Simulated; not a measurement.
Functionals compared on the (11-21) surface of WC-type WN in its 1x1 cell (cut with top plane N, bottom plane W), outermost plane spacing 0.64 Å in the ideal cut, in the program (plane waves, PAW). The structure was relaxed with PBE; the other rows are single points on it, each with its references at the same level. Cutoff 420 eV. The surface energy is the mean of two unlike faces.

Slab: 18 atoms, N9W9, 10.9 Å thick at the start; k 10x10x1, smearing 0.1 eV, dipole-corrected; all atoms relaxed; no symmetry held; no spin, no spin-orbit, no U. These notes are the PBE run's.

| functional | surface energy (J/m²) | work function of the top face (eV) | rough cost of the single point |
|---|---|---|---|
| PBE | 1.78 | 4.57 | – |
| LDA | 2.47 | 4.97 | about 5 core-minutes (a rough figure) |
| PBEsol | (withheld) | (withheld) | roughly 5 core-minutes |
| RPBE | 1.51 | 4.40 | around 5 core-minutes (rough) |

Task: Fill in the missing entries.

Result: 
- PBEsol, surface energy (J/m²): 2.24
- PBEsol, work function of the top face (eV): 4.67

The program is a first-principles code.
